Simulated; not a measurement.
The parent structure is SiC in the zinc blende structure (space group F-43m, No. 216).

```
SiC
1.0
    0.00000     2.18988     2.18988
    2.18988     0.00000     2.18988
    2.18988     2.18988     0.00000
Si C
1 1
Direct
  0.00000   0.00000   0.00000
  0.25000   0.25000   0.25000
```

Cartesian axes are those of the cell as printed.

Computed with PBE (plane waves to 420 eV, PAW, no SOC).

Strains are applied to the cell and any free atomic positions relax.

One change was made to it. Results:

| quantity | base | after |
|---|---|---|
| band gap | 1.37 eV | 1.28 eV |
| smallest direct gap | 4.53 eV | 4.36 eV |
| energy relative to the base (free energy F) | 0 meV/atom | +2.3 meV/atom |

### Question
What was done to the base?
A) tensor shear ε_xy = +0.57 %
B) tensor shear ε_xy = +1.71 %
C) tensor shear ε_xy = +0.86 %

### Answer
C, tensor shear ε_xy = +0.86 %. For comparison, the energy relative to the base in the other runs: tensor shear ε_xy = +1.71 % gives +9.2 meV/atom; tensor shear ε_xy = +0.57 % gives +1.0 meV/atom.

No phonon test of stability was made.

The program is an electronic-structure code.
